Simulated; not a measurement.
# Pressure series in Lu

Take Lu in the hcp (Mg type) structure (space group P6_3/mmc, No. 194; a = 3.5071 Å, c = 5.4621 Å) as the base.

Cell and atoms are relaxed at each pressure.

The values are results of PBE, PAW, 420 eV (without spin-orbit coupling), not measurements.

Notes on the quantities. enthalpy: H = E + PV relative to the base's energy.

```tsv
variant	lattice parameter a	enthalpy	c/a ratio
base	350.7 pm	–	1.557
pressure −2 GPa	356.0 pm	-0.37 eV/atom	1.560
pressure −1 GPa	353.3 pm	-0.18 eV/atom	1.558
pressure 0.9 GPa	___	+0.16 eV/atom	1.557
pressure 2.1 GPa	346.0 pm	+0.37 eV/atom	1.556
pressure 4.5 GPa	341.3 pm	+0.78 eV/atom	1.555
pressure 9 GPa	333.9 pm	+1.51 eV/atom	1.554
pressure 15 GPa	325.3 pm	+2.41 eV/atom	1.561
pressure 22.5 GPa	315.9 pm	+3.46 eV/atom	1.578
pressure 30 GPa	308.4 pm	+4.43 eV/atom	1.590
```

Some entries are withheld; estimate them.


- pressure 0.9 GPa, lattice parameter a: 348.6 pm

Load acts through the strain it causes; cell and atoms are relaxed under it. Stability against distortions was not tested. Competing high-pressure phases were not computed.
